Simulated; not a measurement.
System: L1₀ (CuAu-type) FePd. Method: B3LYP (VWN-RPA form) (plane waves, PAW).

Numerical settings: plane-wave cutoff 460 eV, 10×10×8 k mesh (along the axes of the cell as run), Fermi–Dirac smearing 0.05 eV, spin-polarised with parallel moments, scalar-relativistic PAW data made under PBE.

Cell (relaxed at this level):

```cif
data_FePd
_chemical_formula_sum 'Fe1 Pd1'
_space_group_name_H-M_alt 'P 1'
_space_group_IT_number 1
_cell_length_a 2.78179
_cell_length_b 2.78179
_cell_length_c 3.79588
_cell_angle_alpha 90.000
_cell_angle_beta 90.000
_cell_angle_gamma 90.000
loop_
_space_group_symop_operation_xyz
  'x, y, z'
loop_
_atom_site_label
_atom_site_type_symbol
_atom_site_fract_x
_atom_site_fract_y
_atom_site_fract_z
_atom_site_occupancy
Fe1 Fe 0.00000 0.00000 0.00000 1
Pd1 Pd 0.50000 0.50000 0.50000 1
```
Starting moments (μB, in the order of the record's atoms Fe Pd): 3.0 0.0.

**Question.** Predict the magnetic moment (largest site, within a sphere).

**Answer.** 
magnetic moment (largest site, within a sphere): 3.40 μB

Moments are spin moments.

Cost on a shared machine: around 110 core-minutes (rough).
